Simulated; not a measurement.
WSi2 (C11b type), cell Si36W18, begun in the crystal structure, held near 10 GPa [in the run: it stayed crystalline; mean temperature 310 K (target 300 K)]; MD at a mean temperature of 310 K and a mean pressure of 10.0 GPa, 2.6 ps sampled (in preparation the cell's angles were held), k-points: 2x2x2 mesh shifted by half a step, no spin polarisation or spin-orbit coupling.

Prepared at the same level. On the run's last frame a denser k-mesh moved the forces by 0.060 eV/Å rms, the static pressure by 0.09 GPa and the free energy by 2 meV/atom, which is about how far such values are converged. Warnings of the run: stress scf threshold loose, symmetry auto disabled.

Question: What Si-Si-Si angle; Si-W-Si angle; density; Si-Si-W angle; volume per atom does PBE give?

Answer: 
Si-Si-Si angle: mean 102°, spread 22°, most frequent near 118°
Si-W-Si angle: mean 100°, spread 36°, most frequent near 62°
density: 10.06 g/cm³
Si-Si-W angle: mean 98°, spread 44°, most frequent near 62°
volume per atom: 13.2 Å³
